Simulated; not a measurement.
Consider TaN in the rock salt structure (space group Fm-3m, No. 225; relaxed with 0.1 eV smearing).

```yaml
crystal:
  lattice:
    - [0.00000, 2.20825, 2.20825]
    - [2.20825, 0.00000, 2.20825]
    - [2.20825, 2.20825, 0.00000]
  atoms:
    - { symbol: N, position: [0.00000, 0.00000, 0.00000] }
    - { symbol: Ta, position: [0.50000, 0.50000, 0.50000] }
```

Cartesian axes are those of the cell as printed.

Computed with PBE (PAW; 420 eV plane waves; no spin-orbit coupling), earlier PAW set.

Before the change:

The shortest interatomic distance is 2.208 Å and the pressure comes out as 0.0 GPa. The band gap is zero.

The change: strain tensor (xx, yy, zz, yz, xz, xy) = (+0.18, +2.80, −1.19, +0.09, +0.03, −0.38) %, atoms relaxed at fixed cell.

Q: How does this affect the shortest interatomic distance?

A: The shortest interatomic distance falls by 0.026 Å, from 2.208 Å to 2.182 Å.

Q: Estimate the effect on the pressure.

A: The pressure (mean of the normal stresses, compression positive) goes from zero to -4.5 GPa.

Q: Predict the new energy relative to the base.

A: The energy rises by 17 meV/atom.

Q: Predict the new band gap.

A: The band gap is still zero.

Whether these cells are dynamically stable was not tested. All final runs are without spin polarisation. This is not the structure that TaN has at room temperature and ambient pressure.
